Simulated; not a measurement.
# Unnamed-code run on GeO2 (P3_121, 9 atoms in the cell): self-consistent single point

Method: PBE0, PAW files made with PBE (plane waves; the unnamed code).

Input:

Unnamed-code input:
```yaml
crystal:
  lattice:
    - [4.909652, 0.000000, 0.000000]
    - [-2.454826, 4.251883, 0.000000]
    - [0.000000, 0.000000, 5.586841]
  atoms:
    - { symbol: Ge, position: [0.550650, 0.550650, 0.000000] }
    - { symbol: Ge, position: [0.449350, 0.000000, 0.333333] }
    - { symbol: Ge, position: [0.000000, 0.449350, 0.666667] }
    - { symbol: O, position: [0.304650, 0.395600, 0.756000] }
    - { symbol: O, position: [0.604400, 0.909050, 0.089333] }
    - { symbol: O, position: [0.090950, 0.695350, 0.422667] }
    - { symbol: O, position: [0.395600, 0.304650, 0.244000] }
    - { symbol: O, position: [0.909050, 0.604400, 0.910667] }
    - { symbol: O, position: [0.695350, 0.090950, 0.577333] }
basis:
  ecutwfc: 420.0
kpoints:
  mp_grid:
    grid: [4, 4, 3]
hamiltonian:
  xc: pbe0
  pseudopotentials:
    paw: { folder: ./paw }
    kind: paw
scf:
  occupations:
    method: fixed
output:
  forces: true
  eigenvalues: true
  stress: true
```

The program printed (abridged):

```
WARN the atoms were moved onto the symmetric positions of the space group found under crystal.symmetry.tolerance 1.0e-5 (fractional …
WARN output.stress: scf.convergence.dr2_threshold = 1e-7 eV (the SCF's general default) is looser than the 9e-10 eV advised for a printed stress (1e-10 eV for …
WARN output.stress: scf.exx.energy_threshold = 1e-6 eV is looser than the 9e-8 eV advised for a stress under a hybrid functional (1e-8 eV for each atom of the …
WARN dft: RAYON_NUM_THREADS=1 ignored (pool sized by the plan → 1); use --threads N
Pseudopotentials: kind: paw
Pseudopotential: Ge, paw, valence charge 14
Pseudopotential: O, paw, valence charge 6
davidson cushion auto → on  (no smearing: the cushion is to keep the highest requested band from converging to the state above it …
Crystal: 9 atoms, lattice volume = 116.627 Å³
Basis set: ecut = 420 eV, 2305 PW (Γ), exchange–correlation on 72×72×80 points (8 copies of the dense FFT grid, shifted against one another)
Bands: 48, of which v1, the nominal top of the filled ones, is band 39 counted from 1 (38 counted from 0)
Symmetry: 6 space group operations
Space group: P3121 (ITA 152), of the structure as read, at distance tolerance 4.9e-5 Å
k-points: 9 of 48 (time reversal used)
PAW frozen core: Ge, regenerated for the run's functional, and the local potential with it
PAW frozen core: O, regenerated for the run's functional, and the local potential with it
Initial density: superposition of atomic densities (chi_scale 0.1, normalization cell, long waves kept (reshape's long-wave potential 0.03 eV rms))
Initial wavefunctions: pseudopotential atomic-orbital guess
Eigensolver: davidson
Functional: x = pbe(κ = 0.804, μ = 0.2195149727645171), c = pbe(β = 0.06672455060314922), warm-up for x = 0.75 pbe(κ = 0.804, μ = 0.2195149727645171) + 0.25 exact, c = pbe(β = 0.06672455060314922)
   [... inner SCF lines left out ...]
SCF 1 stopped early in 6 iterations: F = -16288.607994 eV  dr2 = 4.08e-5
Functional: x = 0.75 pbe(κ = 0.804, μ = 0.2195149727645171) + 0.25 exact, c = pbe(β = 0.06672455060314922)
Exchange kernel: α = 0.2500, full range, Wigner–Seitz truncation, v(0) = 10852.0999 eV·Å³, q-mesh 4×4×3, nearest image of the exchange supercell L = 16.76 Å, …
SCF 2 stopped early in 6 iterations: F = -16291.188158 eV  dr2 = 2.02e-6
hybrid outer 1: dexx = +4.430e-2 eV, tail = 3.03e-4 eV
Exchange kernel: α = 0.2500, full range, Wigner–Seitz truncation, v(0) = 10852.0999 eV·Å³, q-mesh 4×4×3, nearest image of the exchange supercell L = 16.76 Å, …
SCF 3 converged in 4 iterations: F = -16291.188634 eV  dr2 = 1.93e-9
hybrid outer 2: dexx = +2.018e-6 eV, tail = 9.50e-8 eV, Δε = 3.23e-3 eV (about 9.92e-5 eV left of the loop's levels), ΔF = 4.75e-3 eV/Å (tail 7.78e-4)
Exchange kernel: α = 0.2500, full range, Wigner–Seitz truncation, v(0) = 10852.0999 eV·Å³, q-mesh 4×4×3, nearest image of the exchange supercell L = 16.76 Å, …
SCF 4 converged in 2 iterations: F = -16291.188634 eV  dr2 = 2.70e-10
hybrid outer 3: dexx = +1.789e-9 eV, tail = 7.28e-10 eV, Δε = 4.05e-5 eV (about 5.25e-6 eV left of the loop's levels), ΔF = 4.39e-5 eV/Å (tail 6.15e-5)
hybrid SCF converged: 3 outer / 12 inner (+6 warm-up), last move |dexx| = 1.79e-9 eV, tail = 7.28e-10 eV
Stability not checked (fock_operator)
Free energy (F): -16291.188634 eV
Frozen-core exchange: fock
Harris-Foulkes:  -16291.188634 eV  (|F-HF|=3.64e-12)
Internal energy: -16291.188634 eV  (E = F + TS)
E sigma→0 (E₀):  -16291.188634 eV
Fermi energy:    2.435846 eV
--- Per-component energies (eV) ---
  E_band       = -882.065973
  E_kinetic    = 1303.450444
  E_local      = -9968.828187  (includes V_loc(G=0)·N_el)
  E_nonlocal   = 988.654152
  E_hartree    = 4473.902829
  E_xc         = -493.226101
  E_vxc        = -569.552822  (∫ρ·V_xc dr)
  E_exx        = -315.950118  (= α·E_x^exact, valence–valence)
  E_paw        = -6879.080272  (= ΣΔE_a)
  E_vpaw       = -951.699824  (= ΣTr[D̂ρ^β])
  E_aug_tail   = 0.004701  (compensation charges beyond the density's cutoff)
  E_ewald      = -5398.754513
  E_core_change = -1.361571  (= ΣΔE_core)
  E_smearing   = -0.000000  (= −TS)
  E_closure    = -0.000000  (closes the sum)
  Σ components = -16291.188634   (vs F -16291.188634, Δ=-1.82e-12)
--- Forces (eV/Å), atoms counted from 1 ---
  atom   1  Ge    -0.01065337    -0.01845217     0.00000000
  atom   2  Ge     0.02130674     0.00000000    -0.00000000
  atom   3  Ge    -0.01065337     0.01845217     0.00000000
  atom   4  O      0.26027851    -0.24561743    -0.20698271
  atom   5  O      0.08257168     0.34821651    -0.20698271
  atom   6  O     -0.34285019    -0.10259908    -0.20698271
  atom   7  O     -0.34285019     0.10259908     0.20698271
  atom   8  O      0.26027851     0.24561743     0.20698271
  atom   9  O      0.08257168    -0.34821651     0.20698271
  max |Σ_I F_I| component: 8.33e-17 eV/Å
--- Stress (GPa, compression-positive) ---
        7.689116       0.000000       0.000000
        0.000000       7.689116      -0.000000
        0.000000      -0.000000       8.004582
  P = ⅓ Tr σ = 7.7943 GPa (77.943 kbar)
  The stress holds the Pulay correction. Without it, at fixed plane waves, as pw.x and ABINIT print it: P = 7.3744 GPa
--- Band table (eV; the first three rows and the last of 9) ---
  k-point 0: bands = ["-22.9815", "-22.9788", "-22.9788", "-22.8825", "-22.8825", "-22.6718", "-22.6718", "-22.6569", "-22.6377", "-22.5239", "-22.5063", "-22.5063", "-22.4864", "-22.4864", "-22.4554", "-18.0871", "-16.1017", "-16.1017", "-15.2016", [...]
  k-point 1: bands = ["-22.9826", "-22.9794", "-22.9769", "-22.9363", "-22.7921", "-22.6995", "-22.6741", "-22.6611", "-22.6451", "-22.5207", "-22.5184", "-22.5058", "-22.4785", "-22.4784", "-22.4611", "-17.7992", "-17.0391", "-15.4334", "-15.1854", [...]
  k-point 2: bands = ["-22.9804", "-22.9705", "-22.9676", "-22.8885", "-22.8685", "-22.7071", "-22.6698", "-22.6566", "-22.6413", "-22.5193", "-22.5080", "-22.5020", "-22.4890", "-22.4863", "-22.4605", "-17.8317", "-16.3063", "-16.0620", "-15.2962", [...]
  k-point 8: bands = ["-22.9757", "-22.9656", "-22.9516", "-22.9078", "-22.8356", "-22.7442", "-22.6649", "-22.6596", "-22.6538", "-22.5118", "-22.5075", "-22.5023", "-22.4873", "-22.4849", "-22.4725", "-17.3065", "-16.7374", "-16.0573", "-15.3839", [...]
```

The run converged, with 18 iterations in all over 4 SCF loops.

The starting cell comes from a database of computed structures (which also holds hypothetical and non-ambient phases and stackings), without a prior relaxation at this level. Its lattice was rescaled by a random factor within 2.5 % of one. With a pressure of about 8 GPa the cell is away from its equilibrium volume at this level. The unnamed code's pressure includes its estimate of the finite-basis (Pulay) stress.

Cost on one core of a shared machine: roughly 50 s.
